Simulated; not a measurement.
# NaCl, point defects

The reference is a 16-atom supercell of NaCl in the rock salt structure (space group Fm-3m, No. 225; a = 5.696 Å) at its relaxed geometry.

One neutral defect a cell, atoms relaxed at fixed cell.

Computed with PBE (plane waves to 420 eV, PAW, scalar-relativistic without spin-orbit coupling).

| variant | largest displacement of a host atom from its site in the perfect cell | pressure |
|---|---|---|
| perfect supercell | – | 0.0 GPa |
| Cl interstitial (started 2.23 Å from the nearest host atom) | 0.62 Å | 3.4 GPa |
| Eu on a Na site | 0.04 Å | 2.0 GPa |
| Na on a Cl site (antisite) | 0.62 Å | 1.7 GPa |
| Li on a Na site, symmetric start | 0.08 Å | -0.7 GPa |
| Cl on a Na site (antisite) | 0.31 Å | 1.0 GPa |

The magnetic state is the one reached from the starting moments; the real material's order can differ, and small cells can't hold many antiferromagnetic ones. The state of the 4f shell was not checked for lower solutions. In so small a cell the defect repeats every few ångströms: this is an ordered compound, not a dilute defect. The mesh was chosen for an insulator and is coarse for the gapless case. Defects with a symmetric start kept the site's symmetry and may sit on a saddle; the others started slightly shaken. Seeded moments were not kept for Na on a Cl site (antisite) and Li on a Na site. No Hubbard U is applied, and correlation can decide whether such a compound is a metal.

The program is a first-principles code.
